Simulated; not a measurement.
DFT, LDA, plane waves, the program's default PAW files: Si, long cell, atoms displaced (from the phase in space group 141, mp-92) (Si20), 20 atoms. Basis and mesh were picked for this test and aren't claimed converged.

- cell = 3.61, 3.61, 36.07 Å; 97.8, 97.8, 136.8°
- distance to the nearest atom = 2.39 to 2.47 Å
- task = single point
- k mesh = 8×8×1
- hamiltonian.xc = lda
- kind of files = paw
- scf.occupations.method = fermi_dirac
- scf.occupations.width = 0.05 eV
- output.forces = true
- binding of workers (--pin) = off
- k-point pools (--kpoint-pools) = 1
- memory maximum (--max-ram) = 8GiB
- accuracy = medium (default)
- basis.precision = auto (default)
- basis.xc_grid = 1 (default)
- scf.eigensolver.kind = auto (default)
- scf.convergence.dr2_threshold = 2.98999e-07 (default)
- scf.lower_state_search = light (default)
- k-points after symmetry = 34
- bands at the start = 60
- electrons = 80
- plane waves at Γ = 5815
- cutoff (eV) = 420
- FFT grid = 25×25×243
- symmetry operations = 1

Settings of this run: scf.mixing.algorithm = auto, scf.mixing.preconditioner = resta, scf.algorithm = auto; 4 threads.

```tsv
iteration	dr2 (eV)	Hψ
1	5.86e-2	10993
2	7.85e0	3849
3	1.15e3	7112
4	4.57e0	4884
5	2.98e0	3377
6	1.85e0	2646
7	4.79e-1	1769
8	2.48e-2	1826
9	2.80e-3	1750
10	8.37e-4	1774
11	1.98e-4	1736
12	7.06e-4	1993
13	5.66e-4	1736
14	5.05e-5	1736
15	3.98e-5	1736
16	2.10e-5	1736
17	7.34e-6	1736
18	1.75e-6	1737
19	9.31e-7	1736
20	1.84e-7	5522
```

It converged after 20 SCF iterations (all cycles of the run, searches included).

The cycle is slow. Which setting should be changed?

One answer among several that fit: scf.mixing.preconditioner = auto (default) (6 SCF iterations (all cycles of the run, searches included)) or scf.mixing.preconditioner = kerker (6 SCF iterations (all cycles of the run, searches included)) or scf.mixing.preconditioner = kerker_dos (6 SCF iterations (all cycles of the run, searches included)) or scf.mixing.preconditioner = ldos (6 SCF iterations (all cycles of the run, searches included)), all else kept. The other changes of this size gave: scf.mixing.preconditioner = local_kerker (10); scf.mixing.preconditioner = none (20). The first change moves the result by: energy under 0.001 meV/atom, forces (largest component) 0.100 meV/Å. Counts are of single runs.

Keys are those of the program.
